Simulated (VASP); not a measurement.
# NaF: band gap against strain

NaF (rock salt, Fm-3m, 12.407 Å³/atom and stress up to 0.12 GPa in the relaxed cell, cube axes along x, y and z) under a strain ε along a cube axis (axis z), the other axes held. PBEsol in VASP (plane waves, PAW), 600 eV, 12×12×12 Γ-centred mesh, Gaussian smearing 0.05 eV; ions are relaxed, or left where forces stay under 0.02 eV/Å, within the symmetry of each cell. Gaps are the smallest on the run's k-mesh, which can miss an edge that lies off it, without spin-orbit coupling; in all rows the valence edge lies at Γ and the conduction edge at Γ.

Here s stands for strain and Eg for gap.

| strain (%) | gap (eV) |
|---|---|
| -3.00 | ? |
| -1.50 | 6.255 |
| -1.00 | 6.229 |
| -0.50 | 6.202 |
| 0.00 | 6.176 |

The 4 complete rows are fitted with a straight line, Eg against s. Means: s -0.75000, Eg 6.2155. About the means, the sum of products is -0.066000 and the sum of squares of s is 1.2500; the slope is their ratio. Least squares gives Eg = 6.1759 - 0.05280·s. Residuals (row less fit): -0.0001, 0.0003, -0.0003, 0.0001; standard error 0.0003 (degrees of freedom: 2). Over these rows the gap moves by -5.28 ± 0.03 eV per unit strain.

### Question
What does the fit predict for Eg at s = -3.00, and how far is the calculated value from it?

### Answer
Eg = 6.1759 - 0.05280 × (-3.0) = 6.3343 eV. The calculation gives 6.335 eV, 0.0007 eV above the prediction (0.4 % of the range of Eg in the table). The row lies outside the fitted rows, so this is an extrapolation. The scatter of the fitted rows lies at the last printed digit.

Rows are the converged runs of the series near zero and its far end, less any whose ions stayed unrelaxed beside relaxed ones; series whose fitted rows scatter by over a few per cent of the range, as at a crossing or softening among them, aren't shown in this form. Most that stay on the fit to the last digits aren't either.
